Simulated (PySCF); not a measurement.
PySCF 2.14.0, R2SCAN/def2-svp, df: Al2(mu-H)2(Br)4 ([Br][AlH][Br].[Br][AlH][Br]), 8 atoms. The geometry is a generated start, not checked to be a minimum at this level.

| Property | Value |
|---|---|
| task | energy |
| method | r2scan |
| basis | def2-svp |
| two-electron scheme | density fitting |
| mol.max_memory | 3000 MB |
| mf.max_cycle | 100 |
| mf.init_guess | minao (default) |
| mf.DIIS | CDIIS (default) |
| mf.diis_space | 8 (default) |
| mf.conv_tol | 1e-09 (default) |
| mf.grids.level | 3 (default) |
| basis functions | 174 |
| grid points | 139672 |

```xyz
8

Al     1.3416    -0.0182    -0.0028
Al    -1.3374     0.0186     0.0013
H     -0.0080     1.1901     0.0065
Br     2.2063     0.0006     2.0462
Br     2.1809    -0.0125    -2.0667
H      0.0045    -1.1819     0.0096
Br    -2.1944     0.0007     2.0563
Br    -2.1935     0.0026    -2.0504
```

One run each on 2 threads, 1 BLAS thread. Values of level_shift (Hartree) tried: 0 (default), 0.1, 0.3, 1.

Task: Which value of level_shift (Hartree) needs the fewest Fock builds, and what happens away from it?

Result: Fewest Fock builds, within one of each other: 0 (default) with 10, 0.1 with 11. The count rises to 36 at 1. All converge to one solution.

```csv
level_shift (Hartree),Fock builds,end
0 (default),10,same solution
0.1,11,same solution
0.3,15,same solution
1,36,same solution
```
